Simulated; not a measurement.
Adsorption energy and surface dipole of Cl on the 1x1 (0001) surface of hexagonal WC (cut with top plane W), one in a 1x1 cell, started at the site 'hollow W-W-W', worked from the runs' numbers; total energies count from the potentials' own zero.

Host crystal: hexagonal WC, a metal or without a clear band gap (PBE).

Calculation: PBE (plane waves to 420 eV, PAW).

Model: slab of 8 atoms with the Cl counted in (W4C3Cl), 8.4 Å thick at the start under the adsorbate (thin: gaps and levels are the slab's own), 12x12x1 mesh, Fermi-Dirac 0.1 eV, dipole correction, 3 atoms held, the rest relaxed; symmetry of the start imposed; no spin, no spin-orbit, no U, no dispersion correction. At the end it is bonded to 3 W. In PBE it is, or lies within 0.03 eV of, the lowest of the starts that converged.

```
quantity                                                            value
----------------------------------------------------------  -------------
slab with the adsorbate                                     -43370.932 eV
clean slab, same cell and mesh                              -42289.908 eV
reference, ½ Cl2(g)                                          -1079.444 eV
area of the cell                                                  7.39 Å²
change of the step from the bottom to the top vacuum level      -0.781 eV
```

### Question
What is the adsorption energy against this reference?

### Answer
E(slab + adsorbate) − E(slab) − E(reference) = -1.58 eV, so in this state the adsorbate is more stable than in the reference, at a coverage of 13.52 a nm².

### Question
What dipole does adsorption add to the slab along the outward normal (Helmholtz relation, ε₀ = 0.005526 e/(V·Å))?

### Answer
p = −ε₀·A·ΔV = 0.032 e·Å = 0.15 D; its positive end points to the vacuum, which lowers the vacuum level.
